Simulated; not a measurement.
Data:

```xyz
6
Lattice="3.2306 0.0000 0.0000 -1.6153 2.7978 0.0000 0.0000 0.0000 12.4108" Properties=species:S:1:pos:R:3 pbc="T T T"
W      1.6153     0.9326     9.3081
W      0.0000     1.8652     3.1027
Se     0.0000     1.8652    10.9891
Se     1.6153     0.9326     1.4217
Se     1.6153     0.9326     4.7837
Se     0.0000     1.8652     7.6270
```

All values below come from PBEsol+D3BJ, rigid bands (plane waves, PAW, scalar-relativistic). How the cell was made: cell and atoms relaxed with PBEsol+d3bj.

Problem. Predict the electron conductivity mass (n e² τ/σ) at 300 K, by direction if it differs.

Solution. 0.43 (x), 0.43 (y), 0.36 (z) mₑ.

Problem. And the band gap?

Solution. 0.67 eV at this level; semilocal functionals usually fall short of the measured gap.

Rigid bands, one relaxation time for all states, no polarons. Spin-orbit coupling is left out; in WSe₂ it strongly splits the valence band at K, which can change the gap and the hole mass. Geometry: cell and atoms relaxed with PBEsol+D3(BJ).
